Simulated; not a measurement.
Consider Ba in the bcc (W type) structure (space group Im-3m, No. 229; a = 4.882 Å; relaxed with 0.1 eV smearing).

It is then changed as follows: the cell is scaled by 1.0328 in all directions; the atoms relax in the strained cell.

Levels (PAW): PBEsol (420 eV, scalar-relativistic without spin-orbit coupling); r2SCAN (500 eV, no SOC).

The geometry is relaxed with PBEsol.

```
Item                Value
---------------  --------
PBEsol pressure  -0.8 GPa
```

With r2SCAN at the same geometry, the pressure rises by 0.93 GPa (-0.8 GPa → 0.2 GPa).

Single points use the geometry relaxed with PBEsol. Their cutoffs differ, which shifts pressures a little. No phonon test of stability was made.
